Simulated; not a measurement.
Band edges of zincblende BP (F-43m) under biaxial stress in the (111) plane

Cell and atoms are relaxed with PBEsol to each stress (compression positive); bands and masses by PBE with spin-orbit coupling, rigid bands (plane waves, PAW). Strains are changes of length against the unloaded cell.

```cif
data_B4P4
_chemical_formula_sum 'B4 P4'
_space_group_name_H-M_alt 'F-43m'
_space_group_IT_number 216
_space_group_name_Hall 'F -4 2 3'
_cell_length_a 4.52016
_cell_length_b 4.52016
_cell_length_c 4.52016
_cell_angle_alpha 90.000
_cell_angle_beta 90.000
_cell_angle_gamma 90.000
loop_
_atom_site_label
_atom_site_type_symbol
_atom_site_symmetry_multiplicity
_atom_site_Wyckoff_symbol
_atom_site_fract_x
_atom_site_fract_y
_atom_site_fract_z
_atom_site_occupancy
B1 B 4 a 0.00000 0.00000 0.00000 1
P1 P 4 d 0.75000 0.75000 0.75000 1
```
(The calculation used a cell of 2 atoms; values per cell refer to that cell.)

| stress (GPa) | strain [111] (%) | strain [1−10] (%) | gap (eV) | mean mₑ* |
|---|---|---|---|---|
| -16.00 | -0.80 | 4.20 | 1.033 | 0.37 |
| -8.00 | -0.38 | 1.91 | 1.131 | 0.34 |
| -4.00 | -0.19 | 0.91 | 1.177 | 0.34 |
| 0 | 0 | 0 | 1.209 | 0.33 |
| 4.00 | 0.18 | -0.85 | 1.148 | 0.34 |
| 8.00 | 0.36 | -1.64 | 1.072 | 0.35 |
| 12.00 | 0.54 | -2.39 | 0.984 | 0.35 |

[111] is the normal of the loaded plane; [11−2] strains as [1−10]. Masses are conductivity masses at 300 K in electron masses, harmonic means over x, y and z.

### Question
From the two loads next to zero, find the biaxial modulus and the ratio of out-of-plane to in-plane strain.

### Answer
Between -4.00 and 4.00 GPa the strain along [1−10] changes by -1.76 % and that along [111] by 0.37 %. The modulus is 8.00/0.0176 = 450 GPa and the ratio of the strains 0.21 (PBEsol, atoms relaxed).

### Question
Is the response still linear at the largest tension?

### Answer
The modulus predicts 3.52 % at -16.00 GPa; the table has 4.20 %, so the crystal is softer there.

### Question
How fast does the gap move on either side of zero load?

### Answer
Under tension, (1.131 − 1.209) eV over -8.00 GPa = 10 meV/GPa, or about -4.1 eV per unit strain; under compression, (1.148 − 1.209) eV over 4.00 GPa = -15 meV/GPa, or about 7.2 eV per unit strain. The two slopes part by 25 meV/GPa; gaps are resolved to about 0.01 eV, which allows 4 meV/GPa, so they differ, even in sign: the gap has a turning point near zero load.

Masses are those of dilute carriers in rigid bands with one relaxation time, without polarons. Third decimals of gaps are kept for the arithmetic. Every relaxation keeps the zincblende phase (space group R3m under this load), so a transition, a distortion that breaks the symmetry or fracture can't show.
